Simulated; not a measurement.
Here is the system:

```
CELL_PARAMETERS angstrom
      2.96561     0.00000     0.00000
      0.00000     2.96561     0.00000
      1.48280    -1.48280     2.09700
ATOMIC_POSITIONS crystal
  Mg 0.00000 0.00000 0.00000
  O  0.50000 0.50000 0.00000
```

Space group of this cell: Fm-3m, rock salt. The cell is taken as given; by r2SCAN its mean pressure is 1.3 GPa.

Computed with r2SCAN (plane waves, PAW).

The current runs along the normal of the first two printed vectors; no spin-orbit coupling. Scaled by the factor s: all lengths (ions clamped). Meshes 14×14×14 and 10×10 across the current in all rows.

```tsv
s	mean pressure (GPa)	slowest mid-gap decay constant κ (1/Å)
0.98	13.0	0.403
1.00	1.3	0.376
1.02	-7.8	?
```

Problem. Take the slope of the slowest mid-gap decay constant κ against ln s from the two given rows, extrapolate to s = 1.02, and say what the run there gives.

Solution. Slope = (0.403 − 0.376) / ln 0.98 = -1.34 1/Å. The line gives 0.376 + (-1.34) × ln 1.02 = 0.350 1/Å. The run gives 0.350 1/Å, as the line does.
